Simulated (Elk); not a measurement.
Input and output of a self-consistent single point for InN (P6_3mc, 4 atoms in the cell) (Elk).

Level of theory: LDA (PW92), all-electron FP-LAPW, Elk's shipped species files, default APW+lo basis (Elk).

```
CELL_PARAMETERS angstrom
      3.55879     0.00000     0.00000
     -1.77939     3.08200     0.00000
      0.00000     0.00000     5.74575
ATOMIC_POSITIONS crystal
  In 0.66667 0.33333 0.50048
  In 0.33333 0.66667 0.00048
  N  0.66667 0.33333 0.87952
  N  0.33333 0.66667 0.37952
```

Reference input (self-consistent single point, DFT, PBE, all-electron FP-LAPW, Elk's shipped species files, default APW+lo basis): xctype = 20; swidth = 0.00367493 Ha; ngridk = 7 7 4; rmtscf = 0.87; maxscl = 100. This run's input differs from it in these lines:

```diff
@@ -2,5 +2,2 @@
   0
-
-xctype
-  20
```

Log, with long lists cut:

```
│ Self-consistent loop started │
│ Loop number : 1 │
 total energy                :     -11865.9760299
│ Loop number : 2 │
 total energy                :     -11866.1977044
RMS change in Kohn-Sham potential (target) :   0.3348282331     (  0.1000000000E-05)
Absolute change in total energy (target)   :   0.2216744420     (  0.1000000000E-03)
│ Loop number : 3 │
 total energy                :     -11867.3486832
RMS change in Kohn-Sham potential (target) :   0.2138029039     (  0.1000000000E-05)
Absolute change in total energy (target)   :    1.206397477     (  0.1000000000E-03)
│ Loop number : 4 │
   [... lines left out ...]
Absolute change in total energy (target)   :   0.1034729927E-02 (  0.1000000000E-03)
│ Loop number : 14 │
 total energy                :     -11864.9506878
RMS change in Kohn-Sham potential (target) :   0.3699167409E-06 (  0.1000000000E-05)
Absolute change in total energy (target)   :   0.3468449395E-03 (  0.1000000000E-03)
│ Loop number : 15 │
 total energy                :     -11864.9506837
RMS change in Kohn-Sham potential (target) :   0.7864642530E-07 (  0.1000000000E-05)
Absolute change in total energy (target)   :   0.8260941831E-04 (  0.1000000000E-03)
Convergence targets achieved

│ Loop number : 16 │

Energies :
 Fermi                       :     0.211605790939
 total energy                :     -11864.9506757

Density of states at Fermi energy :    2.595990200
 (states/Hartree/unit cell)

Estimated indirect band gap :   0.4475248617E-01
 from k-point      1 to k-point      9
Estimated direct band gap   :   0.4956632469E-01
 at k-point     25

Charges :
 core                        :    64.00000000
 valence                     :    48.00000000
 interstitial                :    7.279839333
 muffin-tins (core leakage)
  species :    1 (In)
   atom    1                 :    46.63127033     (  0.8882528733E-03)
   atom    2                 :    46.63127033     (  0.8882528733E-03)
  species :    2 (N)
   atom    1                 :    5.728810000     (  0.2328498898E-05)
   atom    2                 :    5.728810000     (  0.2328498898E-05)
 total in muffin-tins        :    104.7201607
 total calculated charge     :    111.9984666
 total charge                :    112.0000000
 error                       :   0.1533359624E-02

│ Self-consistent loop stopped │
```

The run converged in 16 iterations. The count includes the last loop, which Elk runs after its targets are met. 

The starting cell comes from a database of computed structures (which also holds hypothetical and non-ambient phases and stackings), without a prior relaxation at this level. Its lattice was rescaled by a random factor within 2.5 % of one. Values depend on the basis (sphere radii, cutoffs, local orbitals), which need not be converged. The run gives no clean gap (levels at the Fermi energy touch, overlap or are partly filled at this smearing), which alone does not show that the compound is a metal. The log's line on a gap gives a spacing of levels on this mesh, which the program prints for metals too.
